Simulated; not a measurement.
Consider the formation energy of AlGaAs2 (P-4m2) from the elements. Reaction: Ga (Cmce) + 2 As (R-3m) + Al (fcc) → AlGaAs2 (P-4m2). Negative: the products are lower in energy. The value is per atom of the solid.

AlGaAs2 (P-4m2), 4 atoms in the cell; this is a structure built by hand that this text hasn't matched to a measured one, k-point mesh 8×8×6 on the run's own vectors.
```xyz
4
Lattice="4.0122 0.0000 0.0000 0.0000 4.0122 0.0000 0.0000 0.0000 5.6635" Properties=species:S:1:pos:R:3 pbc="T T T"
Ga     0.0000     0.0000     0.0000
As     2.0061     0.0000     1.4241
Al     2.0061     2.0061     2.8318
As     0.0000     2.0061     4.2394
```

Ga (Cmce), 4 atoms in the cell, k-point mesh 16×16×14 on the run's own vectors. Conventional cell: a = 4.5119 Å, b = 7.6295 Å, c = 4.5072 Å, α = 90.00°, β = 90.00°, γ = 90.00°.

As (R-3m), 2 atoms in the cell, k-point mesh 12×12×12 on the run's own vectors. Conventional cell: a = b = 3.784 Å, c = 10.104 Å, α = β = 90.00°, γ = 120.00°.

Al (fcc, Fm-3m), 1 atom in the cell, k-point mesh 26×26×26 on the run's own vectors. Conventional cell: a = 3.983 Å, b = 3.983 Å, c = 3.983 Å, α = 90.00°, β = 90.00°, γ = 90.00°.

All numbers come from an electronic-structure code, plane waves with PAW, the program's default PAW set, cutoff 420 eV, 500 eV for r2SCAN. The structures are at rest with PBE+D3(BJ); other levels are single points on them. HSE06 runs on coarser k-point meshes, mended by the PBE difference between the two meshes. Some cells are metallic or hold partly filled levels, where a hybrid on a coarse mesh is less sure. Neutral cells; Fermi-Dirac smearing of at most 0.10 eV in the solids, energies taken to zero width. The lattices are those relaxed with PBE+D3(BJ), so at other levels the solids can be strained, which adds to the spread. A dispersion term (D3(BJ), or D4 for r2SCAN) was computed beside these levels and is taken off wherever the name lacks it. Static lattices, no vibrational contributions.

### Question
Estimate the value that PBE returns for this input.

### Answer
-0.42 eV/atom, for Ga (Cmce) + 2 As (R-3m) + Al (fcc) → AlGaAs2 (P-4m2).

### Question
List the value at the remaining levels and say how far they part.

### Answer
```csv
Functional,value (eV/atom),less PBE
PBE+D3(BJ),-0.36,0.06
r2SCAN,-0.55,-0.13
HSE06,-0.55,-0.13
```

The levels shown span 0.19 eV/atom, from r2SCAN (-0.55) to PBE+D3(BJ) (-0.36).
